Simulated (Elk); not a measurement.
# Short convergence ladders for HgTe (R3m, 2 atoms in the cell)

```xyz
2
Lattice="0.0000 3.2138 3.2138 3.2138 0.0000 3.2138 3.2138 3.2138 0.0000" Properties=species:S:1:pos:R:3 pbc="T T T"
Hg     0.0289     0.0289     0.0289
Te     1.6069     1.6069     1.6069
```

Base method: PBEsol, all-electron FP-LAPW, Elk's shipped species files, APW+lo basis with extra local orbitals (Elk).

Base settings: xctype = 22; rgkmax = 7.5; swidth = 0.000367493 Ha; ngridk = 3 3 3; gmaxvr = 14 1/bohr; nxlo = 2; lorbcnd = true; rmtscf = 0.9; lmaxi = 2; maxscl = 100.

**The density cutoff**

The second cell is the first with its lattice scaled by 0.98.

The mesh stays at the base's, so the ladder's end is converged at best in this setting alone.

Only quantities that move along the ladder and can be compared are tabulated.

```csv
gmaxvr,free energy less the last step's (meV/atom),energy of the compressed cell less the first (meV/atom)
5.3 1/bohr,-6.69,56.41
6.2 1/bohr,-6.68,56.41
6.9 1/bohr,-2.45,56.58
7.6 1/bohr,-1.18,57.02
8.7 1/bohr,-0.56,56.95
9.8 1/bohr,-0.44,57.15
10.7 1/bohr,-0.37,57.44
12.3 1/bohr,-0.15,57.57
14 1/bohr,0.00,57.77
```

Coarsest gmaxvr that holds the free energy within 2 meV/atom of the last step, with all finer ones: 7.6 1/bohr; the step before is off by 2.5 meV/atom.

State of the energy of the compressed cell less the first at the end of the ladder: still drifting one way, by 0.33 meV/atom over the last two steps, so the last step is no safe reference.

The agreement of 5.3 1/bohr and 6.2 1/bohr is no sign of convergence: Elk raises gmaxvr to at least twice the plane-wave cutoff of the orbitals, so both inputs most likely ran at the same, higher value. Both lie about 6.7 meV/atom from the last step.

**The setting lmaxapw**

The mesh stays at the base's, so the ladder's end is converged at best in this setting alone.

Only quantities that move along the ladder and can be compared are tabulated.

| lmaxapw | free energy less the last step's (meV/atom) |
|---|---|
| 6 | -21.00 |
| 7 | -7.84 |
| 9 | -0.39 |
| 10 | -0.05 |
| 12 | 0.01 |
| 14 | 0.00 |

Coarsest lmaxapw that holds the free energy within 2 meV/atom of the last step, with all finer ones: 9; the step before is off by 7.8 meV/atom.

On the base run: the starting cell has typed, rounded lattice constants, without a prior relaxation at this level. Its lattice was rescaled by up to half a per cent. One atom was moved a little off its site on purpose. Values depend on the basis (sphere radii, cutoffs, local orbitals), which need not be converged. The run gives no clean gap (levels at the Fermi energy touch, overlap or are partly filled at this smearing), which alone does not show that the compound is a metal. Without a gap this mesh is coarse (it stands for a supercell whose shortest vector is 14 Å).

Left out of this page: 1 run of the series outside the window shown, repeating another row's setting, or not comparable.
